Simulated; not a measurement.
Fluorite SrF2, treated with HSE06-D3(BJ) (plane waves, PAW).

Input file:

Input:
```yaml
crystal:
  lattice:
    - [0.0, 2.8780730157, 2.8780730157]
    - [2.8780730157, 0.0, 2.8780730157]
    - [2.8780730157, 2.8780730157, 0.0]
  atoms:
    - { symbol: Sr, position: [0.0, 0.0, 0.0] }
    - { symbol: F, position: [0.25, 0.25, 0.25] }
    - { symbol: F, position: [0.75, 0.75, 0.75] }
basis:
  ecutwfc: 460
  ecutrho_ratio: 4
  xc_grid: 2
kpoints:
  mp_grid: { grid: [8, 8, 8] }
hamiltonian:
  xc: hse06
  dispersion: d3bj
  pseudopotentials: { kind: paw }
scf:
  occupations: { method: fermi_dirac, width: 0.01 }
  convergence: { dr2_threshold: 0.0000000003 }
output:
  forces: true
  stress: true
  eigenvalues: true
```

Output (set-up and result lines):

```
WARN output.stress: scf.exx.energy_threshold = 1e-6 eV is looser than the 3e-8 eV advised for a stress under a hybrid functional (1e-8 eV for each atom of the …
Crystal: 3 atoms, lattice volume = 47.680 Å³
Basis set: ecut = 460 eV, 1067 PW (Γ), exchange–correlation on 60×60×60 points (8 copies of the dense FFT grid, shifted against one another)
Bands: 16, of which v1, the nominal top of the filled ones, is band 12 counted from 1 (11 counted from 0)
Symmetry: 48 space group operations
Space group: Fm-3m (ITA 225), of the structure as read, at distance tolerance 3.6e-5 Å
k-points: 29 of 512
SCF iter   1: F=—  HF=-5167.783252 eV  |F-HF|=—  |Δ(HF+E_count)|=         —  Δρ=1.31e-3  dr2=3.79e-4
SCF iter   2: F=-5167.783458 eV  HF=-5167.783407 eV  |F-HF|=5.07e-5  |Δ(HF+E_count)|=   1.56e-4  Δρ=5.44e-4  dr2=5.29e-5
Crystal: 3 atoms, lattice volume = 47.680 Å³
Initial density: handed on by an earlier stage of this run
  ...
Crystal: 3 atoms, lattice volume = 47.680 Å³
SCF iter   3: F=—  HF=-5170.116522 eV  |F-HF|=—  |Δ(HF+E_count)|=   1.08e-7  Δρ=2.89e-6  dr2=4.52e-9
SCF iter   4: F=-5170.116522 eV  HF=-5170.116522 eV  |F-HF|=9.91e-11  |Δ(HF+E_count)|=   1.83e-9  Δρ=6.73e-7  dr2=1.43e-10
SCF 3 converged in 4 iterations: F = -5170.116522 eV  dr2 = 1.43e-10
Free energy (F): -5170.116522 eV
Internal energy: -5170.116522 eV  (E = F + TS)
E sigma→0 (E₀):  -5170.116522 eV
Fermi energy:    6.256907 eV
--- Forces (eV/Å), atoms counted from 1 ---
  atom   1  Sr    -0.00000000     0.00000000     0.00000000
  atom   2  F      0.00000000    -0.00000000     0.00000000
  atom   3  F     -0.00000000    -0.00000000     0.00000000
--- Stress (GPa, compression-positive) ---
        0.001789      -0.000000       0.000000
       -0.000000       0.001789      -0.000000
       -0.000000      -0.000000       0.001789
  P = ⅓ Tr σ = 0.0018 GPa (0.018 kbar)
```

The PAW data were made under PBE.

Cost on a shared machine: around 50 core-seconds (rough).

The program is an electronic-structure code.
